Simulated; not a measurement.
Cell and atoms of amorphous Al28O43Ca:

```
Al28CaO43
1.0
    8.88383     0.20358     0.13751
    0.20358     9.60354     0.52869
    0.13751     0.52869     9.32870
Al O Ca
28 43 1
Direct
  0.06149   0.95353   0.46621
  0.28300   0.17007   0.53775
  0.76539   0.41198   0.49760
  0.75215   0.94376   0.51255
  0.64472   0.46892   0.10083
  0.38785   0.54345   0.87168
  0.36915   0.54453   0.16043
  0.09984   0.47945   0.54824
  0.33059   0.22975   0.84720
  0.65199   0.67772   0.32497
  0.02354   0.09205   0.96158
  0.30357   0.75296   0.33062
  0.65721   0.67294   0.65417
  0.56720   0.26619   0.35512
  0.40623   0.46249   0.58722
  0.48455   0.97435   0.33281
  0.96651   0.23966   0.35963
  0.78984   0.15304   0.72210
  0.30574   0.74713   0.62492
  0.53841   0.99766   0.74541
  0.36193   0.96503   0.02317
  0.10938   0.35768   0.05056
  0.80333   0.99834   0.21413
  0.07449   0.81447   0.15198
  0.63782   0.17175   0.01920
  0.83622   0.43973   0.83211
  0.05822   0.60762   0.85495
  0.01430   0.89061   0.74408
  0.96643   0.47446   0.97412
  0.46954   0.61920   0.66807
  0.50481   0.59136   0.00782
  0.15617   0.95389   0.02198
  0.07585   0.25594   0.20491
  0.26729   0.46067   0.02579
  0.39388   0.84438   0.46638
  0.76529   0.29798   0.34877
  0.21045   0.67015   0.18111
  0.42889   0.13456   0.40977
  0.67070   0.86817   0.35815
  0.10356   0.13211   0.48292
  0.55821   0.38097   0.50143
  0.88858   0.04289   0.37094
  0.87915   0.84456   0.14838
  0.24109   0.66293   0.80605
  0.91777   0.86468   0.58583
  0.40017   0.89508   0.19752
  0.68341   0.09762   0.58552
  0.73562   0.59847   0.17988
  0.42317   0.14562   0.99924
  0.96859   0.40722   0.44776
  0.13804   0.23827   0.91107
  0.96048   0.06241   0.78511
  0.40139   0.39029   0.78003
  0.49716   0.38322   0.20808
  0.72945   0.60375   0.49387
  0.63076   0.85431   0.65627
  0.97129   0.76847   0.88731
  0.12478   0.85712   0.32807
  0.23791   0.61482   0.51057
  0.46948   0.88373   0.89474
  0.66173   0.08726   0.85633
  0.00872   0.51502   0.70979
  0.25484   0.35233   0.54927
  0.85425   0.11572   0.05710
  0.46097   0.63007   0.30545
  0.79783   0.33427   0.68988
  0.69896   0.35007   0.97454
  0.36869   0.11474   0.70843
  0.61856   0.09552   0.20880
  0.17969   0.89558   0.63581
  0.73778   0.60194   0.81114
  0.71616   0.76448   0.97405
```

Methods: PBE, scalar-relativistic without spin-orbit coupling; r2SCAN, scalar-relativistic without spin-orbit coupling; HSE06, scalar-relativistic without spin-orbit coupling. Neutral PBE cell, which sets geometry, pressure and energy: sampling: a 2×2×2 Γ-centred mesh; Fermi-Dirac width 0.02 eV; no spin polarisation. Exact exchange is cut at the faces of this 9 Å cell, which leaves hybrid gaps a finite-size error.

It comes from a melt-quench run on a machine-learned potential (CHGNet), relaxed afterwards by DFT. O atoms were pushed apart under 1.9 Å during the dynamics, to hinder bonds among them. The hot cell started wider than the set density and was brought back towards it in steps. It is the lowest in DFT energy of 2 quenches. It is a model cell: composition and starting density were chosen by hand, and all elements were melted together. No dispersion term was used. Its density started from a set value of 3.11 and ended at 3.11 g/cm³. The quench (nominally 340 K/ps over its main leg) was far faster than any real one, so the model tends to hold more defects than a real film. A cell of this size samples the disorder only roughly. The volume was held where the preparation left it and the shape relaxed.

### Question
Give the pressure and the spacing of the highest filled and lowest empty levels.

### Answer

```json
{
 "Pressure on a 2×2×2 Γ-centred mesh": "4.58 GPa",
 "Largest force and stress component on that mesh (the relaxation ran on the zone centre alone)": "0.04 eV/Å and 4.6 GPa",
 "Level gap on a 2×2×2 Γ-centred mesh (PBE)": "3.73 eV",
 "Level gap at the zone centre (PBE)": "3.76 eV",
 "Level gap at the zone centre (r2SCAN)": "4.39 eV",
 "Level gap at the zone centre (HSE06)": "5.46 eV",
 "Distance between the nearest levels spread over more than a fifth of the atoms or a third of the atoms of their main element (six at least) (PBE, zone centre)": "4.28 eV"
}
```

### Question
At PBE and the zone centre, how localised are the states just below and above the Fermi level (participation number: the atoms over which a state spreads)?

### Answer
The highest filled state is spread over 5.1 atoms' worth, largest on O33, with weights by element (charge in smoothed Voronoi cells) O 0.95, Al 0.05, Ca 0.00. The lowest empty state is spread over 66.2 atoms' worth, largest on Ca72, with weights by element (charge in smoothed Voronoi cells) O 0.59, Al 0.39, Ca 0.03.

At PBE the levels at the filled edge of the gap are localised (band-tail or defect states), and the nearest spread-out levels lie 4.3 eV apart at the zone centre.

Cut-offs for bonds: Al-Al 2.66 Å, Al-O 2.36 Å, Al-Ca 3.27 Å, O-O 1.58 Å, O-Ca 2.90 Å, Ca-Ca 3.87 Å. Two cations that share two anions don't count as bonded, nor two that share one unless they lie closer than Al-Al 2.59 Å, Al-Ca 3.18 Å, Ca-Ca 3.77 Å.

Added carriers, by PBE, scalar-relativistic without spin-orbit coupling on the zone centre alone. Charged cells keep the cell fixed and stand in a uniform background, with no image correction, at a width of 0.01 eV; where the count is odd the moment is locked at 1 μB, unless the neutral cell bore moments. Each starts from the undistorted neutral geometry alone. PBE's self-interaction favours spread-out carriers, so it can miss traps that a hybrid finds.

### Question
What happens at PBE when the cell takes an extra electron and the atoms relax?

### Answer
Relaxation lowers the charged cell by 0.02 eV. The largest moves are Al7 0.02 Å, Al23 0.02 Å, O48 0.02 Å, O66 0.02 Å. The level that holds the added charge spreads over 64.7 atoms' worth, most on Ca72 (weight 0.03): a carrier spread over the cell. No bond crosses its cut-off with a change of over 0.15 Å (metal-metal contacts aside). Made neutral again at that geometry, the cell lies +0.02 eV from the neutral start.

### Question
What happens at PBE when the cell takes a hole and the atoms relax?

### Answer
Relaxation lowers the charged cell by 0.22 eV. The largest moves are O64 0.44 Å, Al25 0.31 Å, O33 0.17 Å, O43 0.16 Å. The level that was emptied spreads over 3.2 atoms' worth, most on O64 (weight 0.40): a localised (trapped) carrier, which neighbours of that atom can share. Bonds broken: Al25-O64. Made neutral again at that geometry, the cell lies +1.24 eV from the neutral start.
